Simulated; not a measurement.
## Ru, response to strain

The reference is Ru in the hcp (Mg type) structure (space group P6_3/mmc, No. 194; a = 2.676 Å, c = 4.224 Å; relaxed with 0.1 eV smearing). Axes: x lies along a and z along c of the hexagonal cell.

Strains are applied to the cell and any free atomic positions relax.

Level of theory: LDA/PAW, spin-orbit coupling left out.

Candidates:
(a) uniaxial strain ε_xx = −2.00 %
(b) uniaxial strain ε_xx = +1.00 %
(c) uniaxial strain ε_xx = +0.50 %

Notes on the quantities. energy relative to the base: free energy F.

Order them by energy relative to the base, lowest first.

(c) uniaxial strain ε_xx = +0.50 % (+0.7 meV/atom), (b) uniaxial strain ε_xx = +1.00 % (+2.6 meV/atom), (a) uniaxial strain ε_xx = −2.00 % (+11 meV/atom)

Whether these cells are dynamically stable was not tested. The final runs are not spin-polarised.
